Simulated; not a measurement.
The starting structures come from a database of crystals and need not be the phases stable at ambient conditions.

 Where the default PAW files enter, the runs use the earlier of the program's two default sets.

By LDA and PBEsol, the system below comes out a metal.

Consider the following.

```yaml
crystal:
  lattice:
    - [2.53076, 0.00000, 0.00000]
    - [0.00000, 8.26182, 0.00000]
    - [1.26538, 0.00000, 2.19170]
  atoms:
    - { symbol: Cu, position: [0.00000, 0.00000, 0.00000] }
    - { symbol: Cu, position: [0.00000, 0.50000, 0.00000] }
    - { symbol: Cu, position: [0.33333, 0.75000, 0.33333] }
    - { symbol: Cu, position: [0.66667, 0.25000, 0.66667] }
```

Space group of this cell: P6_3/mmc. The cell is taken as given; by PBEsol its mean pressure is -2.0 GPa.

The current runs along the normal of the first two printed vectors, the (100) plane. All runs by the program, plane waves and PAW, without spin-orbit coupling; the base is PBEsol.

| run | mean pressure (GPa) | G/A, both spins (10¹⁵ S/m²) |
|---|---|---|
| base | -2.0 | 1.07 |
| all lengths scaled by 0.98 | 9.1 | 1.12 |
| all lengths scaled by 1.02 | -10.1 | … |
| lda in place of pbesol | -8.4 | 1.07 |
| lengths across the current scaled by 0.98, ions clamped | 5.1 | 1.10 |
| lengths across the current scaled by 1.02, ions clamped | -7.6 | … |
| lengths along the current scaled by 0.97, ions clamped | 3.3 | 1.11 |
| lengths along the current scaled by 1.03, ions clamped | -6.2 | … |

Problem. Some entries are withheld; supply them.

Solution. 
- all lengths scaled by 1.02, G/A, both spins (10¹⁵ S/m²): 1.04
- lengths across the current scaled by 1.02, ions clamped, G/A, both spins (10¹⁵ S/m²): 1.06
- lengths along the current scaled by 1.03, ions clamped, G/A, both spins (10¹⁵ S/m²): 1.04
